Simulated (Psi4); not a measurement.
Psi4 1.11, unrestricted PBE0/def2-svp: [CH2]C(C)C, charge 0, multiplicity 2, 13 atoms. The geometry is a generated start, not checked to be a minimum at this level.

```json
{
 "task": "energy",
 "method": "pbe0",
 "basis": "def2-svp",
 "memory": "3 GB",
 "maxiter": "100",
 "keys_of_the_molecule_block": "symmetry c1",
 "scf_type": "df (default)",
 "e_convergence": "1e-06 (default)",
 "d_convergence": "1e-06 (default)",
 "dft_radial_points": "75 (default)",
 "dft_spherical_points": "302 (default)",
 "basis_functions": "101",
 "grid_points": "276885"
}
```

```xyz
13

C     -0.0461     1.5162     0.2595
C     -0.0615     0.1932    -0.3915
C     -1.2073    -0.6715     0.1654
C      1.2709    -0.5432    -0.1644
H     -0.1655     2.4232    -0.2997
H      0.0903     1.5828     1.3214
H     -0.2101     0.3162    -1.4696
H     -1.2213    -1.6412    -0.3250
H     -2.1659    -0.1812     0.0019
H     -1.0754    -0.8233     1.2326
H      1.2533    -1.5112    -0.6616
H      2.0979     0.0386    -0.5688
H      1.4409    -0.6986     0.8997
```

Charge 0 and multiplicity 2 are set for this test and not shown to be the ground state.

With the defaults (diis = true, scf_initial_accelerator = adiis, damping_percentage = 0, diis_max_vecs = 10, soscf = false, soscf_start_convergence = 0.01, diis_start = 1, guess = auto, which took SAD) it converges in 9 SCF iterations. One run each on 2 threads, with these changes:
- scf_initial_accelerator = ediis
- diis = false, scf_initial_accelerator = none, damping_percentage = 60
- soscf = true
- diis_max_vecs = 20
- guess = sap
- soscf = true, soscf_start_convergence = 0.001
- diis_start = 4
- damping_percentage = 60
- guess = modhuckel

**Question.** Name the settings that don't reach the solution of the defaults.

**Answer.** No convergence: diis = false, scf_initial_accelerator = none, damping_percentage = 60 (the run ends without SCF convergence in 100 iterations). The rest reach the solution of the defaults.

| setting | SCF iterations | JK calls | end |
|---|---|---|---|
| soscf = true | 5 | 16 | same solution |
| soscf = true, soscf_start_convergence = 0.001 | 6 | 17 | same solution |
| the defaults | 9 | 10 | same solution |
| diis_max_vecs = 20 | 9 | 10 | same solution |
| scf_initial_accelerator = ediis | 9 | 10 | same solution |
| guess = modhuckel | 10 | 20 | same solution |
| guess = sap | 10 | 10 | same solution |
| diis_start = 4 | 12 | 13 | same solution |
| damping_percentage = 60 | 73 | 74 | same solution |
| diis = false, scf_initial_accelerator = none, damping_percentage = 60 | 100 | 101 | no convergence |

An SOSCF iteration holds several JK calls; a Hückel guess adds calls on atoms.
